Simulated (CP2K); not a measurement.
Input and output of a self-consistent single point for RbCl (Fm-3m, 2 atoms in the cell) (CP2K).

Computed with PBEsol, GPW, DZVP-MOLOPT-SR-GTH basis, GTH-PBE potentials (GTH_POTENTIALS) (CP2K).

```
CELL_PARAMETERS angstrom
      4.56457     0.00000     0.00000
      2.28229     3.95304     0.00000
      2.28229     1.31768     3.72696
ATOMIC_POSITIONS crystal
  Rb 0.00000 0.00000 0.00000
  Cl 0.50000 0.50000 0.50000
```

Reference input (self-consistent single point, DFT PBE, GPW, DZVP-MOLOPT-SR-GTH basis, GTH-PBE potentials (GTH_POTENTIALS)): CUTOFF = 500 Ry; REL_CUTOFF = 50 Ry; SMEAR/METHOD = FERMI_DIRAC; ELECTRONIC_TEMPERATURE = 116.05 K; KPOINTS/SCHEME = MONKHORST-PACK 9 9 9; XC_FUNCTIONAL = PBE; Rb/BASIS_SET = DZVP-MOLOPT-SR-GTH; Rb/POTENTIAL = GTH-PBE-q9; Cl/BASIS_SET = DZVP-MOLOPT-SR-GTH; Cl/POTENTIAL = GTH-PBE-q7; METHOD = GPW; EPS_DEFAULT = 1e-11. This run's input differs from it in these lines:

```diff
@@ -43,3 +43,6 @@
     &XC
-      &XC_FUNCTIONAL PBE
+      &XC_FUNCTIONAL
+        &PBE
+          PARAMETRIZATION PBESOL
+        &END PBE
       &END XC_FUNCTIONAL
```

Output (repeated stretches shortened):

```
 SCF WAVEFUNCTION OPTIMIZATION

  Step     Update method      Time    Convergence         Total energy    Change
     1 NoMix/Diag. 0.20E+00      -     0.92717449       -39.1091726564 -3.91E+01
     2 Broy./Diag. 0.20E+00      -     0.02210553       -38.7067199113  4.02E-01
     3 Broy./Diag. 0.20E+00      -     0.08808345       -38.9409468550 -2.34E-01
     4 Broy./Diag. 0.20E+00      -     0.01076031       -39.1310872839 -1.90E-01
     5 Broy./Diag. 0.20E+00      -     0.01012337       -39.0843247687  4.68E-02
     6 Broy./Diag. 0.20E+00      -     0.00065840       -39.1041804967 -1.99E-02
   [... 4 lines left out ...]
    11 Broy./Diag. 0.20E+00      -     0.00003107       -39.1097523816  2.03E-05
    12 Broy./Diag. 0.20E+00      -     0.00000046       -39.1097678271 -1.54E-05
    13 Broy./Diag. 0.20E+00      -     0.00000117       -39.1097796842 -1.19E-05
    14 Broy./Diag. 0.20E+00      -     0.00000003       -39.1097814933 -1.81E-06
  *** SCF run converged in    14 steps ***

  Overlap energy of the core charge distribution:               0.00000000000000
  Self energy of the core charge distribution:                -80.34576398855803
  Core Hamiltonian energy:                                     18.13556833509047
  Hartree energy:                                              29.71744553333085
  Exchange-correlation energy:                                 -6.61703137319652
  Electronic entropic energy:                                  -0.00000000000000
  Fermi energy:                                                 0.05098239970831

  Total energy:                                               -39.10978149333324
  Total energy (extrapolated to T->0):                        -39.10978149333324

                     Mulliken Population Analysis

   [... lines left out ...]

 STRESS| Analytical stress tensor [bar]
 STRESS|                        x                   y                   z
 STRESS|      x        1.09062422246E+04   3.79067847456E-01   2.68041270979E-01
 STRESS|      y        3.79067847456E-01   1.09056049078E+04   1.90866564392E-01
 STRESS|      z        2.68041270979E-01   1.90866564392E-01   1.09055879498E+04
 STRESS| 1/3 Trace                                             1.09058116940E+04
```

The run converged in 14 iterations. Against the reference run the pressure goes from 2.34 to 1.09 GPa and the gap on the mesh goes from 5.122 to 4.934 eV.

The starting cell comes from a database of computed structures (which also holds hypothetical and non-ambient phases and stackings), without a prior relaxation at this level. Its lattice was rescaled by a random factor within 2.5 % of one. Values carry the incompleteness of an atom-centred basis. The potentials were made for another functional than the one used.

Cost on one core of a shared machine: roughly 30 s.
